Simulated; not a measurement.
Starting structure for the (115) surface of germanium, 2 pairs of surface atoms bonded, one Cl, on a one-bond Ge at depth 0.8 Å (bottom of the slab: built like the top, H on every dangling bond, free).

```
CELL_PARAMETERS angstrom
      8.14587     0.00000     0.00000
      2.03647    10.58180     0.00000
      0.00000     0.00000    29.50000
ATOMIC_POSITIONS crystal
  Ge 0.09679 0.00000 0.32682
  Ge 0.40321 0.00000 0.32682
  Ge 0.44444 0.22222 0.35500
  Ge 0.94444 0.22222 0.35500
  Ge 0.18939 0.62963 0.36440
  Ge 0.49580 0.62963 0.36440
  Ge 0.53704 0.85185 0.39258
  Ge 0.03704 0.85185 0.39258
  Ge 0.18519 0.25926 0.40197
  Ge 0.68519 0.25926 0.40197
  Ge 0.62963 0.48148 0.43016
  Ge 0.12963 0.48148 0.43016
  Ge 0.27778 0.88889 0.43955
  Ge 0.77778 0.88889 0.43955
  Ge 0.72222 0.11111 0.46773
  Ge 0.22222 0.11111 0.46773
  Ge 0.37037 0.51852 0.47713
  Ge 0.87037 0.51852 0.47713
  Ge 0.81481 0.74074 0.50531
  Ge 0.31481 0.74074 0.50531
  Ge 0.46296 0.14815 0.51471
  Ge 0.96296 0.14815 0.51471
  Ge 0.90741 0.37037 0.54289
  Ge 0.40741 0.37037 0.54289
  Ge 0.55556 0.77778 0.55228
  Ge 0.05556 0.77778 0.55228
  Ge 0.00000 0.00000 0.58046
  Ge 0.50000 0.00000 0.58046
  Ge 0.64815 0.40741 0.58986
  Ge 0.14815 0.40741 0.58986
  Ge 0.09259 0.62963 0.61804
  Ge 0.59259 0.62963 0.61804
  Ge 0.74074 0.03704 0.62743
  Ge 0.24074 0.03704 0.62743
  Ge 0.08839 0.25926 0.66579
  Ge 0.78198 0.25926 0.64545
  Ge 0.83333 0.66667 0.66501
  Ge 0.33333 0.66667 0.66501
  Ge 0.18098 0.88889 0.70336
  Ge 0.87457 0.88889 0.68302
  H  0.04921 0.97564 0.27646
  H  0.46297 0.97564 0.27646
  H  0.42113 0.31548 0.31361
  H  0.92113 0.31548 0.31361
  H  0.14180 0.60527 0.31403
  H  0.55556 0.60527 0.31403
  Cl 0.86630 0.53480 0.72354
```

These are PBE (plane waves to 420 eV, PAW) values and carry that method's errors.

Slab: 47 atoms, 13.2 Å thick at the start with caps and adatoms (thin: gaps and levels are the slab's own); k 4x3x1, smearing 0.025 eV, dipole-corrected; 8 atoms held, the rest relaxed; no symmetry held; spin-polarised, no spin-orbit, no U. Held atoms (counted from 1): 17, 18, 19, 20, 21, 22, 23, 24.

Question: Which atoms move most when this structure relaxes, how far, and what energy is gained?

Answer: the energy falls by 1.84 eV. The run ends with a moment of 1.0 μB a cell, a value that depends on the mesh. It is one candidate, not shown to be the stable structure of the face. Moves over a fifth of the largest (Å, atoms counted from 1):

```csv
atom,Δx,Δy,Δz
Ge38,-0.11,0.55,-0.33
Ge36,0.32,-0.16,-0.25
Ge40,0.12,0.06,0.28
Ge39,0.26,0.13,0.00
H42,0.11,-0.11,0.24
H41,-0.13,-0.07,0.24
H45,-0.12,-0.08,0.24
Ge35,0.25,-0.03,-0.07
H46,0.08,-0.07,0.22
Ge37,0.08,0.20,-0.05
Ge30,-0.02,-0.20,0.07
Ge1,-0.02,0.05,0.16
Ge5,-0.02,0.07,0.16
Ge6,0.02,0.03,0.17
Ge2,0.02,0.02,0.16
Ge31,-0.02,-0.14,-0.06
Cl47,0.01,0.10,-0.10
Ge13,0.00,0.07,0.11
Ge32,0.01,0.12,0.06
```

Path of the relaxation:

| step | E − E_final (eV) | largest force component (eV/Å) |
|---|---|---|
| 1 | 1.842 | 1.165 |
| 2 | 0.608 | 0.662 |
| 3 | 0.277 | 0.412 |
| 4 | 0.089 | 0.203 |
| 5 | 0.032 | 0.200 |
| 6 | 0.007 | 0.077 |
| 7 | 0.002 | 0.039 |
| 8 | 0.000 | 0.006 |
